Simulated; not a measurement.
We look at the energy of the free GaN sheet (cell A) over GaN (wurtzite, P6₃mc). Reaction: GaN (wurtzite) → cell A. Negative: the products are lower in energy. The value is per atom of the right-hand side.

Cell A: a sheet of composition GaN built on GaN (wurtzite, P6₃mc) (0001), with 1 atoms on that crystal's sites, 2 atoms, hexagonal cell of 3.22 Å (9.0 Å²), symmetry P-6m2, 0.0 Å thick under 16 Å of vacuum, in-plane vectors held at the crystal's; planes from bottom to top: GaN, all atoms in one plane; spin state with PBE: run without spin, k-point mesh 11×11×1.
```
CELL_PARAMETERS angstrom
      3.21865     0.00000     0.00000
     -1.60932     2.78743     0.00000
      0.00000     0.00000    16.00000
ATOMIC_POSITIONS crystal
  Ga 0.33333 0.66667 0.50000
  N  0.66667 0.33333 0.50000
```

Reference: GaN (wurtzite, P6₃mc), 4 atoms in the cell, a perfect crystal on lattice vectors that match the other cells', k-point mesh 11×11×6 on the run's own vectors.

All numbers come from an electronic-structure code, plane waves with PAW, its PAW set soft_1, cutoff 420 eV, 500 eV for r2SCAN. The structures are at rest with PBE, within the held lattices; other levels are single points on them. HSE06 runs on coarser k-point meshes, mended by the PBE difference between the two meshes. Neutral cells; Fermi-Dirac smearing of at most 0.05 eV in the solids, energies taken to zero width. The lattices are those relaxed with PBE or held as stated, so at other levels the solids can be strained, which adds to the spread. A dispersion term (D3(BJ), or D4 for r2SCAN) was computed beside these levels and is taken off wherever the name lacks it. Nuclei at rest; no vibrational terms. Cell A has symmetry P-6m2 and got no random move, so less symmetric positions, which may lie lower, weren't tried.

**Question.** Estimate the value that r2SCAN returns for this input.

**Answer.** 456 meV/atom, for GaN (wurtzite) → cell A.

**Question.** How does the value move with the functional?

**Answer.** 
```json
[
 {"Level": "PBE", "value (meV/atom)": "356", "less r2SCAN": "-100"},
 {"Level": "HSE06", "value (meV/atom)": "403", "less r2SCAN": "-53"}
]
```

The levels span 100 meV/atom, from PBE (356) to r2SCAN (456).
